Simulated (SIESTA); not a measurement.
Band structure of BiIO (P4/nmm, 6 atoms in the cell).

```
BiIO
1.0
    4.07789     0.00000     0.00000
    0.00000     4.07789     0.00000
    0.00000     0.00000     9.78155
Bi I O
2 2 2
Direct
  0.00000   0.50000   0.87329
  0.50000   0.00000   0.12671
  0.50000   0.00000   0.68049
  0.00000   0.50000   0.31951
  0.00000   0.00000   0.00000
  0.50000   0.50000   0.00000
```

Level of theory: GGA PBEsol, numerical atomic orbitals DZP, PseudoDojo PBEsol standard norm-conserving potentials (rewritten from UPF to PSML) (SIESTA 5.4.2).

Settings: XC.functional = GGA; XC.authors = PBEsol; potentials = PseudoDojo PBEsol standard; PAO.BasisSize = DZP; PAO.EnergyShift = 0.005 Ry; MeshCutoff = 350 Ry; kgrid.MonkhorstPack = 5 5 3; OccupationFunction = FD; ElectronicTemperature = 10 K; MaxSCFIterations = 150; SCF.Mixer.Method = Pulay; SCF.Mixer.Weight = 0.25; SCF.Mixer.History = 6; SCF.DM.Tolerance = 1.0E-05.

The starting cell comes from a database of computed structures (which also holds hypothetical and non-ambient phases and stackings), without a prior relaxation at this level. Its lattice was rescaled by a random factor within 2.5 % of one. Spin-orbit coupling is off. Values carry the incompleteness of an atom-centred basis.

Task: Predict the gap along the standard path and the places of the band edges.

Result: The gap along the path is 1.27 eV, from a point between Z and R to a point between Γ and Z; the smallest direct gap on it is 1.59 eV. Another conduction valley lies within 0.1 eV, so the order of the valleys is not sure.

Levels in eV from the top of the valence band on the path, bands 25 to 29:
```
point     25     26     27     28    29
-----  -----  -----  -----  -----  ----
Γ      -0.56  -0.56  -0.47  -0.47  1.27
X      -0.73  -0.73  -0.02  -0.02  3.60
M      -1.48  -1.48  -0.75  -0.75  2.13
Z      -0.70  -0.53  -0.30  -0.30  1.30
R      -0.72  -0.72  -0.02  -0.02  3.52
A      -1.48  -1.48  -0.82  -0.82  2.49
```

Higher empty bands are left out: an atom-centred basis made for the valence describes them poorly.
